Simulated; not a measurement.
For Ag (P6₃/mmc, No. 194, 4 atoms in the cell; start COD 1509194; another form than the element's usual one), LDA (PAW) gives:

```
Item                       Result
-------------------  ------------
lattice constant a        2.827 Å
lattice parameter c       9.264 Å
bulk modulus              139 GPa
cohesive energy      3.63 eV/atom
```

Task: What does r²SCAN (PAW) give for the same quantities?

Result: 
- lattice constant a: 2.901 Å (grows by 2.6 %)
- lattice parameter c: 9.497 Å (increases by 2.5 %)
- bulk modulus: 104 GPa (shrinks by 25 %)
- cohesive energy: 2.87 eV/atom (shrinks by 0.76 eV/atom)

Changes are worked out from the printed values.

Unless a cell is named, each level is at its own relaxed cell (LDA 16.02, r²SCAN 17.30 Å³/atom).

Caveats: the bulk modulus is −V dP/dV from two relaxed cells at ±2 % in volume (LDA, r²SCAN); the relaxation could not lower the start's symmetry, so the cell can be a saddle point above a distorted one (LDA, r²SCAN). The program's density-functional and Hartree–Fock values are scalar-relativistic unless marked +SOC, with PAW data made under PBE.
